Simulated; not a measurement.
**Convergence series on NaMgF3 (Pm-3m, 5 atoms in the cell)**

```
NaMgF3
1.0
    3.96427     0.00000     0.00000
    0.00000     3.96427     0.00000
    0.00000     0.00000     3.96427
Na Mg F
1 1 3
Direct
  0.00000   0.00000   0.00000
  0.50000   0.50000   0.50000
  0.50000   0.50000   0.00000
  0.00000   0.50000   0.50000
  0.50000   0.00000   0.50000
```

Level of theory: HSE06, default PAW files made with PBE (plane waves).

The starting cell comes from a database of computed structures (which also holds hypothetical and non-ambient phases and stackings), without a prior relaxation at this level. Its lattice was rescaled by a random factor within 2.5 % of one. In the base run, with a pressure of about -3 GPa the cell is away from its equilibrium volume at this level. The program's pressure includes its estimate of the finite-basis (Pulay) stress.

Held fixed: basis.ecutwfc = 30.9 Ry; hamiltonian.xc = hse06; hamiltonian.pseudopotentials = {kind: paw} (the program's default PAW files); scf.occupations.method = fixed.

ΔF is the free energy per atom less that of the last row (5 5 5).

The series runs over kpoints.mp_grid.grid = 1 1 1; 2 2 2; 3 3 3; 4 4 4; 5 5 5.

Task: From which setting on does the energy stay within 10 meV/atom of the last one?

Result: From kpoints.mp_grid.grid = 2 2 2 on; the one before it is off by 490 meV/atom.

Task: From which setting on does the pressure stay within 1 GPa of the last one?

Result: From kpoints.mp_grid.grid = 2 2 2 on; the one before it is off by 10 GPa. The value it settles on is -3.0 GPa at this level of theory and with the other settings as held.

```
kpoints.mp_grid.grid  ΔF (meV/atom)  pressure (GPa)  k-points  iterations
--------------------  -------------  --------------  --------  ----------
1 1 1                         485.4            7.15         1          12
2 2 2                           3.0           -2.95         4          12
3 3 3                          0.04           -3.00         4          13
4 4 4                         -0.02           -3.01        10          13
5 5 5                          0.00           -3.01        10          13
```

Keys are those of the program.
